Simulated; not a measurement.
The parent structure is BeTe in the zinc blende structure (space group F-43m, No. 216).

```
BeTe
1.0
    0.00000     2.83183     2.83183
    2.83183     0.00000     2.83183
    2.83183     2.83183     0.00000
Te Be
1 1
Cartesian
  4.24774   4.24774   4.24774
  0.00000   0.00000   0.00000
```

Cartesian axes are those of the cell as printed.

Method: plane-wave PAW DFT at the PBE level (unnamed code 420 eV), no spin-orbit coupling.

For the base:

```
Quantity                             Value
---------------------  -------------------
Band gap                           2.03 eV
Valence-band top at Γ  0.00, 0.00, 0.00 eV
```

Modification: biaxial strain −2.63 %, plane normal [001], relaxed out of plane (Cartesian); in-plane vectors clamped, the third vector and the atoms free.

Task: What happens to the band gap, valence-band top at Γ and energy relative to the base?

Result: The band gap falls by 0.28 eV, from 2.03 eV to 1.75 eV; the valence-band top at Γ (three highest levels, from the VBM) goes from 0.00, 0.00, 0.00 eV to 0.00, 0.00, -0.27 eV; the energy goes up by 11 meV/atom.

With Te present, leaving out spin-orbit coupling can change the band edges. Stability against distortions was not tested.
